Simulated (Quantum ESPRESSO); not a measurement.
## Convergence study of the k-point mesh at a smearing width of 0.02 eV for Tl (P-3m1, 2 atoms in the cell)

```
Tl
1.0
    1.72481    -2.98746     0.00000
    1.72481     2.98746     0.00000
    0.00000     0.00000     5.50344
Tl
2
Cartesian
  1.72481   0.99582   1.42586
  1.72481  -0.99582   4.12758
```

Level of theory: PBE, SSSP 1.1.2 efficiency (PBE) pseudopotentials (plane waves; Quantum ESPRESSO).

Base settings: ecutwfc = 40 Ry; ecutrho = 320 Ry; occupations = smearing; smearing = gaussian; degauss = 0.0073499 Ry; potentials = {Tl: Tl_pbe_v1.2.uspp.F.UPF}; K_POINTS = automatic 6 6 3 0 0 0; conv_thr = 1e-10 Ry; mixing_beta = 0.5.

In this ladder: degauss = 0.00147 Ry.

Only quantities that move along the ladder and can be compared are tabulated.

The count of work is k-points × plane waves × bands × iterations; it is no time. Core times come from one kind of shared machine, to one figure; runs under 30 s give none.

The starting cell has typed, rounded lattice constants, without a prior relaxation at this level. Its lattice was rescaled by up to half a per cent. One atom was moved a little off its site on purpose. Without a gap this mesh is coarse (it stands for a supercell whose shortest vector is 17 Å).

```tsv
K_POINTS	free energy less the last step's (meV/atom)	pressure (GPa)	largest difference of a force vector from the last step's (eV/Å)	count of work / last	core time / last (rough)
automatic 4 4 2 0 0 0	54.80	3.88	0.025	0.0089	–
automatic 5 5 3 0 0 0	12.71	2.05	0.054	0.013	–
automatic 6 6 3 0 0 0	22.98	1.77	0.051	0.024	–
automatic 7 7 4 0 0 0	34.59	2.10	0.210	0.037	–
automatic 8 8 5 0 0 0	16.32	2.26	0.008	0.049	–
automatic 10 10 6 0 0 0	-4.01	1.80	0.008	0.088	0.1
automatic 12 12 7 0 0 0	2.57	1.92	0.013	0.12	0.1
automatic 15 15 8 0 0 0	1.23	1.98	0.001	0.21	0.2
automatic 18 18 10 0 0 0	-0.43	2.01	0.003	0.40	0.4
automatic 26 26 14 0 0 0	0.00	1.99	0.000	1.0	1
```

Coarsest K_POINTS that holds the pressure within 0.5 GPa of the last step, with all finer ones: automatic 5 5 3 0 0 0, at 0.013 of the last step's count of work; the step before is off by 1.9 GPa.

Coarsest K_POINTS that holds the forces within 0.01 eV/Å of the last step, with all finer ones: automatic 15 15 8 0 0 0, at 0.21 of the last step's count of work and about 0.2 of the last step's time; the step before is off by 0.013 eV/Å.

Coarsest K_POINTS that holds the free energy within 5 meV/atom of the last step, with all finer ones: automatic 10 10 6 0 0 0, at 0.088 of the last step's count of work and about 0.1 of the last step's time; the step before is off by 16 meV/atom.
